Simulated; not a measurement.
Spacing of the highest filled and lowest empty level at the zone centre in eight small model glasses of hand-chosen composition and density, fast-quenched (anions pushed apart in CHGNet runs), each at its PBE geometry, by PBE and by HSE06 (plane waves, PAW). The cells are the first eight to finish that balance their formal charges, show no moments and no lower geometry on charging where those were tested, and have a gap at both levels; defect levels can set the spacings, and exact exchange is cut at the cells' faces.

```tsv
cell	quench by	pressure (GPa)	levels at the gap	PBE (eV)	experiment, tabulated (eV)
Si30N44Ti3	CHGNet	0.3	localised at both edges	1.52	-
In9Ga9Zn9O41Ta2	CHGNet	3.0	localised at the filled edge	1.14	-
Si24O51Sc2	CHGNet	-0.7	localised at both edges	3.57	-
Si24O18C12N12H6	CHGNet	-3.5	localised at both edges	0.33	-
Si24O47F2	CHGNet	0.5	localised at the filled edge	5.13	-
Si12B24N40	CHGNet	-1.2	localised at both edges	1.88	-
Si24O47Cl2	CHGNet	0.5	localised at the filled edge	5.41	-
Hf18O35F2	CHGNet	1.5	localised at the filled edge	3.94	-
```

Q: What does HSE06 give, and how does it move these values against PBE?

A: Si30N44Ti3 2.88, In9Ga9Zn9O41Ta2 2.74, Si24O51Sc2 5.42, Si24O18C12N12H6 0.84, Si24O47F2 6.96, Si12B24N40 3.15, Si24O47Cl2 7.07, Hf18O35F2 5.50 eV. It raises them by +0.52 to +1.85 eV, +1.46 eV on average. A straight line through the eight gives HSE06 = 1.17 × PBE +0.98 eV, with a scatter of 0.27 eV.
